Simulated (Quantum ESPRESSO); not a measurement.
## Quantum ESPRESSO run on SrCoN₂ (P2_1/c, 16 atoms in the cell): self-consistent single point

Method: PBEsol, SSSP 1.1.2 efficiency (PBE) pseudopotentials (plane waves; Quantum ESPRESSO 7.5).

Input:

```fortran
&CONTROL
  calculation = 'scf'
  prefix = 'pwscf'
  outdir = './tmp'
  pseudo_dir = './'
  tprnfor = .true.
  tstress = .true.
/
&SYSTEM
  ibrav = 0
  nat = 16
  ntyp = 3
  ecutwfc = 50
  ecutrho = 400
  occupations = 'smearing'
  smearing = 'fermi-dirac'
  degauss = 0.0099958
  input_dft = 'pbesol'
/
&ELECTRONS
  conv_thr = 1e-10
  mixing_beta = 0.7
/
ATOMIC_SPECIES
Sr    87.6200  Sr_pbe_v1.uspp.F.UPF
Co    58.9332  Co_pbe_v1.2.uspp.F.UPF
N     14.0070  N.pbe-n-radius_5.UPF
CELL_PARAMETERS {angstrom}
   5.99370000     0.00000000     0.00000000
   0.00000000     8.04554000     0.00000000
  -2.32136600     0.00000000     4.80915000
ATOMIC_POSITIONS {crystal}
Sr    0.32458000    0.09599000    0.66536000
Sr    0.67542000    0.90401000    0.33464000
Sr    0.67542000    0.59599000    0.83464000
Sr    0.32458000    0.40401000    0.16536000
Co    0.08375000    0.63335000    0.48478000
Co    0.91625000    0.36665000    0.51522000
Co    0.91625000    0.13335000    0.01522000
Co    0.08375000    0.86665000    0.98478000
N     0.24802000    0.06692000    0.14062000
N     0.75198000    0.93308000    0.85938000
N     0.75198000    0.56692000    0.35938000
N     0.24802000    0.43308000    0.64062000
N     0.14497000    0.69055000    0.19961000
N     0.85503000    0.30945000    0.80039000
N     0.85503000    0.19055000    0.30039000
N     0.14497000    0.80945000    0.69961000
K_POINTS {automatic}
4 3 4  0 0 0
```

Log, with long lists cut:

```
     Message from routine setup:
     using ibrav=0 with symmetry is DISCOURAGED, use correct ibrav instead
     G-vector sticks info
     --------------------
     sticks:   dense  smooth     PW     G-vecs:    dense   smooth      PW
     Sum        5489    2743    803               211439    74741   11773

     bravais-lattice index     =            0
     lattice parameter (alat)  =      11.3265  a.u.
     unit-cell volume          =    1565.0028 (a.u.)^3
     number of atoms/cell      =           16
     number of atomic types    =            3
     number of electrons       =       148.00
     number of Kohn-Sham states=           89
     kinetic-energy cutoff     =      50.0000  Ry
     charge density cutoff     =     400.0000  Ry
     scf convergence threshold =      1.0E-10
     mixing beta               =       0.7000
     number of iterations used =            8  plain     mixing
     Exchange-correlation= PBESOL
                           (   1   4  10   8   0   0   0)

     crystal axes: (cart. coord. in units of alat)
               a(1) = (   1.000000   0.000000   0.000000 )
               a(2) = (   0.000000   1.342333   0.000000 )
               a(3) = (  -0.387301   0.000000   0.802367 )

     reciprocal axes: (cart. coord. in units 2 pi/alat)
               b(1) = (  1.000000 -0.000000  0.482698 )
               b(2) = (  0.000000  0.744972 -0.000000 )
               b(3) = (  0.000000  0.000000  1.246312 )

     ./Sr_pbe_v1.uspp.F.UPF
     Pseudo is Ultrasoft + core correction, Zval = 10.0
     Using radial grid of  883 points,  6 beta functions with:
     Q(r) pseudized with  6 coefficients,  rinner =    1.400   1.400   1.400
                                                       1.400   1.400

     ./Co_pbe_v1.2.uspp.F.UPF
     Pseudo is Ultrasoft + core correction, Zval = 17.0
     Using radial grid of  863 points,  6 beta functions with:
   [... lines left out ...]
        10        N      tau(  10) = (   0.4191413   1.2525039   0.6895386  )
        11        N      tau(  11) = (   0.6127918   0.7609953   0.2883548  )
        12        N      tau(  12) = (  -0.0000928   0.5813375   0.5140127  )
        13        N      tau(  13) = (   0.0676608   0.9269479   0.1601606  )
        14        N      tau(  14) = (   0.5450382   0.4153849   0.6422069  )
        15        N      tau(  15) = (   0.7386887   0.2557815   0.2410232  )
        16        N      tau(  16) = (  -0.1259897   1.0865513   0.5613443  )

     number of k points=    20  Fermi-Dirac smearing, width (Ry)=  0.0100
                       cart. coord. in units 2pi/alat
        k(    1) = (   0.0000000   0.0000000   0.0000000), wk =   0.0416667
        k(    2) = (   0.0000000   0.0000000   0.3115779), wk =   0.0833333
        k(    3) = (   0.0000000   0.0000000  -0.6231559), wk =   0.0416667
   [... 17 lines left out ...]

     Dense  grid:   211439 G-vectors     FFT dimensions: (  75, 100,  72)

     Smooth grid:    74741 G-vectors     FFT dimensions: (  54,  72,  48)

     Initial potential from superposition of free atoms

     starting charge     143.8653, renormalised to     148.0000

     negative rho (up, down):  2.612E-01 0.000E+00
     Self-consistent Calculation

     iteration #  1     ecut=    50.00 Ry     beta= 0.70
     Davidson diagonalization with overlap
     ethr =  1.00E-02,  avg # of iterations =  2.0

     negative rho (up, down):  2.529E-01 0.000E+00

     total energy              =   -1607.25470514 Ry
     estimated scf accuracy    <      36.80968310 Ry

     iteration #  2     ecut=    50.00 Ry     beta= 0.70
     Davidson diagonalization with overlap
     ethr =  1.00E-02,  avg # of iterations =  3.0

     negative rho (up, down):  2.542E-01 0.000E+00

     total energy              =   -1624.34295727 Ry
     estimated scf accuracy    <     187.42659747 Ry

     iteration #  3     ecut=    50.00 Ry     beta= 0.70
     Davidson diagonalization with overlap
     ethr =  1.00E-02,  avg # of iterations =  3.0

     negative rho (up, down):  2.561E-01 0.000E+00

     total energy              =   -1633.16065795 Ry
     estimated scf accuracy    <      28.38151173 Ry

   [... 11 blocks of this kind left out ...]

     iteration # 15     ecut=    50.00 Ry     beta= 0.70
     Davidson diagonalization with overlap
     ethr =  1.50E-12,  avg # of iterations =  4.1

     negative rho (up, down):  2.624E-01 0.000E+00

     total energy              =   -1633.96374945 Ry
     estimated scf accuracy    <          4.1E-10 Ry

     iteration # 16     ecut=    50.00 Ry     beta= 0.70
     Davidson diagonalization with overlap
     ethr =  2.78E-13,  avg # of iterations =  2.6

     negative rho (up, down):  2.624E-01 0.000E+00
     End of self-consistent calculation

          k = 0.0000 0.0000 0.0000 (  9363 PWs)   bands (ev):

   -85.7556 -85.7552 -85.7408 -85.7404 -49.2131 -49.2101 -49.1006 -49.0986
   -49.0314 -49.0273 -49.0242 -49.0213 -48.9767 -48.9761 -48.9631 -48.9622
   -24.1977 -24.1521 -24.1369 -24.0998  -6.7323  -6.6243  -6.6039  -6.5612
    -6.4944  -6.4547  -6.3886  -6.3393  -6.3336  -6.3027  -6.2123  -6.1036
    -4.8803  -4.1880  -3.7182  -3.5285  -3.4924  -3.3890  -3.3828  -3.2038
     4.4854   4.6832   4.7975   4.8547   4.9146   5.2899   5.4108   5.5235
     5.6381   5.6826   5.7799   5.8485   5.9946   6.2070   6.2677   6.4098
     6.4881   6.5986   6.6677   6.7204   6.8568   7.7779   7.8785   8.3261
     8.4360   8.6152   8.7475   8.8905   9.0215   9.1692   9.2757   9.4346
    10.0905  10.4156  10.7238  10.7901  10.8928  11.0374  11.2244  11.5681
    12.1413  12.1921  12.2363  12.4211  13.0264  13.3206  13.4050  14.3949
    14.7540

          k = 0.0000 0.0000 0.3116 (  9357 PWs)   bands (ev):

   -85.7556 -85.7553 -85.7407 -85.7404 -49.2127 -49.2105 -49.1003 -49.0989
   -49.0305 -49.0262 -49.0254 -49.0220 -48.9767 -48.9762 -48.9630 -48.9623
   -24.1834 -24.1500 -24.1385 -24.1135  -6.9013  -6.8577  -6.6947  -6.6655
    -6.5351  -6.4233  -6.3922  -6.2777  -6.2727  -6.2127  -6.1459  -6.1410
    -4.5376  -4.0766  -3.7585  -3.5871  -3.4571  -3.3090  -3.2237  -3.1107
     4.4234   4.6240   4.6518   4.8011   5.0610   5.2689   5.3631   5.4024
     5.6129   5.7032   5.7500   5.8646   5.9578   6.0003   6.1043   6.2625
     6.4125   6.5124   6.5883   7.0337   7.0895   7.3594   7.9614   8.2134
     8.2858   8.3323   8.6176   8.8130   9.3458   9.3629   9.4788   9.7151
     9.9066  10.2376  10.5672  10.8514  10.9170  11.1047  11.3318  11.3988
    11.7862  12.0013  12.0114  12.1863  13.6863  13.8742  13.9460  14.6963
    14.7596

   [... 18 blocks of this kind left out ...]

     the Fermi energy is    10.3901 ev

!    total energy              =   -1633.96374945 Ry
     estimated scf accuracy    <          2.6E-11 Ry
     smearing contrib. (-TS)   =      -0.03310261 Ry
     internal energy E=F+TS    =   -1633.93064684 Ry

   [... lines left out ...]
     atom    5 type  2   force =     0.00047469    0.00217852   -0.00395723
     atom    6 type  2   force =    -0.00047469   -0.00217852    0.00395723
     atom    7 type  2   force =    -0.00047469    0.00217852    0.00395723
     atom    8 type  2   force =     0.00047469   -0.00217852   -0.00395723
     atom    9 type  3   force =    -0.01439046   -0.00848557   -0.00919858
     atom   10 type  3   force =     0.01439046    0.00848557    0.00919858
     atom   11 type  3   force =     0.01439046   -0.00848557    0.00919858
     atom   12 type  3   force =    -0.01439046    0.00848557   -0.00919858
     atom   13 type  3   force =    -0.00897035    0.00699236    0.00264362
     atom   14 type  3   force =     0.00897035   -0.00699236   -0.00264362
     atom   15 type  3   force =     0.00897035    0.00699236   -0.00264362
     atom   16 type  3   force =    -0.00897035   -0.00699236    0.00264362

     Total force =     0.046086     Total SCF correction =     0.000015

     negative rho (up, down):  2.624E-01 0.000E+00
          total   stress  (Ry/bohr**3)                   (kbar)     P=      -63.97
  -0.00040185   0.00000000   0.00000747          -59.11        0.00        1.10
   0.00000000  -0.00048187   0.00000000            0.00      -70.89        0.00
   0.00000747   0.00000000  -0.00042078            1.10        0.00      -61.90

   JOB DONE.
```

The run converged in 16 iterations.

The starting cell comes from a database of computed structures (which also holds hypothetical and non-ambient phases and stackings), without a prior relaxation at this level. Spin polarisation is off, so a magnetic state, if there is one, cannot be reached. With a pressure of about -6 GPa the cell is away from its equilibrium volume at this level.

Cost on one core of a shared machine: roughly 10 min.
